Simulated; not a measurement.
Most stable of the computed structures of the (0001) surface of wurtzite CdSe (Cd plane on top) against the chemical potentials. Δμ(H) counts from half an H2 molecule at 0 K; Δμ(Cd) runs from -1.26 eV (Se-rich) to 0 (Cd-rich), a span set by the bulk's formation energy. Candidates: 2x2 with 1 H on 4 top atoms [spin start, no net moment]; relaxed from the ideal Cd-terminated 1x1; 2x2 Cd vacancy; 2x2 with 3 H on 4 top atoms [spin, 0.6 μB a cell]; 2x2 Cd adatom at T1 (3 Cd–Se bonds broke) [spin start, no net moment]; 2x2 cell from a buckled start (3 Cd–Se bonds broke); 2x2 with 2 H on 4 top atoms; 2x2 Cd adatom at T4; 2x2 Se adatom at T4 (1 Se–Se bonds broke); 2x2 Se adatom at H3; Cd trimer, 2x2; H on every top atom; 2x2 Se adatom at T1 [spin, 0.4 μB a cell]; Se trimer, 2x2 (1 Se–Se bonds broke); 2x2 Cd adatom at H3. Reservoirs: Cd: hcp Cd, Se: trigonal Se. These are constructed structures in small cells; real faces may alloy, dewet or reconstruct in larger ones, and not all known structures of the face are among them. Slabs of about 15 Å with all that they carry, Fermi-Dirac smearing of 0.025 eV. Bottom of the slabs: H caps. Relaxed from the named starts with such symmetry as they have, on meshes of like density; energies extrapolated to zero smearing; no spin-orbit coupling, no U. Spin-polarised runs, if any, are marked in brackets, and their order is one that fits the cell; the others ran without spin.

Method: PBE (plane waves to 420 eV, PAW).

| Δμ(H) (eV) | Δμ(Cd) = -1.26 eV | Δμ(Cd) = -0.95 eV | Δμ(Cd) = -0.63 eV | Δμ(Cd) = -0.32 eV | Δμ(Cd) = 0.00 eV |
|---|---|---|---|---|---|
| -2.0 | 2x2 Cd vacancy | 2x2 Cd vacancy | 2x2 Cd vacancy | 2x2 Cd vacancy | 2x2 Cd vacancy |
| -1.5 | 2x2 Cd vacancy | 2x2 Cd vacancy | 2x2 Cd vacancy | 2x2 Cd vacancy | 2x2 Cd vacancy |
| -1.0 | 2x2 Cd vacancy | 2x2 Cd vacancy | 2x2 Cd vacancy | 2x2 Cd vacancy | 2x2 Cd vacancy |
| -0.5 | 2x2 Cd vacancy | 2x2 Cd vacancy | 2x2 Cd vacancy | 2x2 Cd vacancy | 2x2 Cd vacancy |
| 0.0 | 2x2 Cd vacancy | 2x2 Cd vacancy | 2x2 Cd vacancy | 2x2 Cd vacancy | 2x2 Cd vacancy |

Of these candidates, the 2x2 Cd vacancy is the most stable at every point of the table, from Se-rich to Cd-rich.
